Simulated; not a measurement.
The parent structure is SnSe in the rock salt structure (space group Fm-3m, No. 225; a = 6.060 Å).

All numbers come from DFT with PBE, PAW potentials and a 420 eV plane-wave cutoff, without spin-orbit coupling, earlier PAW set.

Before the change:

The density is 5.90 g/cm³.

The change: Sb takes the place of Sn on all its sites; the structure is relaxed again.

Tabulated Pauling electronegativity and covalent radius: Sn 1.96, 1.39 Å; Sb 2.05, 1.39 Å.

**Question.** Predict the new density.

**Answer.** The density rises by 0.28 g/cm³ (5.90 g/cm³ → 6.18 g/cm³).

Whether these cells are dynamically stable was not tested. As relaxed here, SbSe is a hypothetical phase, not in the database extracts checked. The final runs are not spin-polarised. An odd electron count without spin: SbSe.
